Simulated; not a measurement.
Base system: Nb in the bcc (W type) structure (space group Im-3m, No. 229; a = 3.311 Å; relaxed with 0.1 eV smearing). Axes: x, y, z lie along the cube axes.

(Cell as relaxed with PBE.)

Levels (PAW, earlier PAW set): PBE (420 eV, without spin-orbit coupling); PBEsol (420 eV, no spin-orbit coupling).

Each level relaxes its own structure.

```csv
base,PBE,PBEsol
volume per atom,18.16 Å³,17.53 Å³
lattice parameter a,3.311 Å,3.273 Å
band gap,zero,zero
```

It is then changed as follows: the cell is compressed by 4.35 % along y with no lateral relaxation, atoms relaxed at fixed cell.

```json
[
 {"quantity": "pressure (mean of the normal stresses, compression positive)", "PBE": "8.3 GPa", "PBEsol": "[?]"},
 {"quantity": "energy relative to the base (free energy F)", "PBE": "+28 meV/atom", "PBEsol": "[?]"},
 {"quantity": "shortest interatomic distance", "PBE": "2.827 Å", "PBEsol": "[?]"}
]
```

Task: What does PBEsol give?

Result: 
- pressure (mean of the normal stresses, compression positive), PBEsol: 8.9 GPa
- energy relative to the base (free energy F), PBEsol: +29 meV/atom
- shortest interatomic distance, PBEsol: 2.794 Å

PBE's pressure lies 0.6 GPa below PBEsol's; PBE's energy relative to the base lies 1.1 meV/atom below PBEsol's; PBE's shortest interatomic distance lies 0.033 Å above PBEsol's (1.2 %). Neither level is exact; PBEsol is the comparison here, not a measurement.

The cells carry an imposed strain or load. Whether these cells are dynamically stable was not tested. The final runs are not spin-polarised.
